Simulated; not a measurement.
We consider Fe2P (P-62m, No. 189), described by BLYP (PAW).

Run with plane-wave cutoff 520 eV, 12×12×16 k mesh (along the axes of the cell as run), Fermi–Dirac smearing 0.05 eV, spin-polarised with parallel moments, scalar-relativistic PAW data made under PBE.

Properties against volume:

Shape and atoms are relaxed at each volume.

| V (Å³/atom) | P (GPa) | moment (μB per cell of 9 atoms) | c (Å) | a (Å) |
|---|---|---|---|---|
| 11.218 | 8.15 | 8.66 | 3.452 | 5.812 |
| 11.452 | 3.86 | 8.81 | 3.476 | 5.851 |
| 11.686 | 0.00 | 8.92 | 3.500 | 5.890 |
| 11.919 | -3.46 | 9.01 | 3.526 | 5.927 |
| 12.153 | -6.55 | 9.09 | 3.553 | 5.962 |

Note: the magnetic order was assumed, not searched for or taken from measurement; the bulk modulus comes from volumes at which shape and atoms were relaxed.
